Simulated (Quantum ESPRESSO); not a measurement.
Quantum ESPRESSO run on a sheet of TiTe₂ (3 atoms in the cell): self-consistent single point.

Method of the run: PBE-D3(0), PseudoDojo standard norm-conserving (PBE) pseudopotentials (plane waves; Quantum ESPRESSO).

```xyz
3
Lattice="3.9889 0.0000 0.0000 -1.9945 3.4545 0.0000 0.0000 0.0000 17.1706" Properties=species:S:1:pos:R:3 pbc="T T T"
Ti     0.0000     0.0000     8.5853
Te     0.0000     2.3030    10.1706
Te     1.9945     1.1515     7.0000
```

Reference input (self-consistent single point, DFT, PBE, plane waves, PseudoDojo standard norm-conserving (PBE) pseudopotentials): ecutwfc = 85 Ry; occupations = smearing; smearing = gauss; degauss = 0.0036749 Ry; potentials = {Ti: Ti.upf, Te: Te.upf}; K_POINTS = automatic 7 7 1 0 0 0; conv_thr = 1e-09 Ry; mixing_beta = 0.5. This run's input differs from it in these lines:

```diff
@@ -17,2 +17,5 @@
   degauss = 0.0036749
+  vdw_corr = 'grimme-d3'
+  dftd3_version = 3
+  dftd3_threebody = .false.
 /
```

Log, with long lists cut:

```
     Self-consistent Calculation

     iteration #  1     ecut=    85.00 Ry     beta= 0.50

---- Real-time Memory Report at c_bands before calling an iterative solver
           212 MiB given to the printing process from OS
           184 MiB allocation reported by mallinfo(arena+hblkhd)
------------------

     Threshold (ethr) on eigenvalues was too large:
     Diagonalizing with lowered threshold

---- Real-time Memory Report at c_bands before calling an iterative solver
           248 MiB given to the printing process from OS
           205 MiB allocation reported by mallinfo(arena+hblkhd)
------------------

   [... lines left out ...]

---- Real-time Memory Report at c_bands before calling an iterative solver
           306 MiB given to the printing process from OS
           289 MiB allocation reported by mallinfo(arena+hblkhd)
------------------

     total energy              =    -538.02864930 Ry
     estimated scf accuracy    <          2.3E-09 Ry

     iteration # 14     ecut=    85.00 Ry     beta= 0.50

---- Real-time Memory Report at c_bands before calling an iterative solver
           306 MiB given to the printing process from OS
           289 MiB allocation reported by mallinfo(arena+hblkhd)
------------------
     End of self-consistent calculation

     the Fermi energy is     0.2610 ev

!    total energy              =    -538.02864930 Ry
     estimated scf accuracy    <          3.4E-10 Ry
     smearing contrib. (-TS)   =      -0.00023575 Ry
     internal energy E=F+TS    =    -538.02841355 Ry

     DFT-D3 Dispersion         =      -0.03550710 Ry

     convergence has been achieved in  14 iterations

     Forces acting on atoms (cartesian axes, Ry/au):

     atom    1 type  1   force =     0.00000000    0.00000000    0.00000000
     atom    2 type  2   force =     0.00000000    0.00000000    0.01589212
     atom    3 type  2   force =     0.00000000    0.00000000   -0.01589212

     Total force =     0.022475     Total SCF correction =     0.000103

     DFT-D3 dispersion Force =     0.001002

          total   stress  (Ry/bohr**3)                   (kbar)     P=       -5.46
  -0.00008502  -0.00000000   0.00000000          -12.51       -0.00        0.00
  -0.00000000  -0.00008502  -0.00000000           -0.00      -12.51       -0.00
   0.00000000   0.00000000   0.00005859            0.00        0.00        8.62

   JOB DONE.
```

The run converged in 14 iterations. Against the reference run the largest force goes from 0.390 to 0.409 eV/Å.

The starting cell was generated: these elements placed on a structure prototype, without a prior relaxation; it need not be a known phase or ordering of this composition. Its lattice was rescaled in the plane by a random factor within 2.5 % of one. Spin polarisation is off, so a magnetic state, if there is one, cannot be reached.

Cost on one core of a shared machine: roughly 80 s.
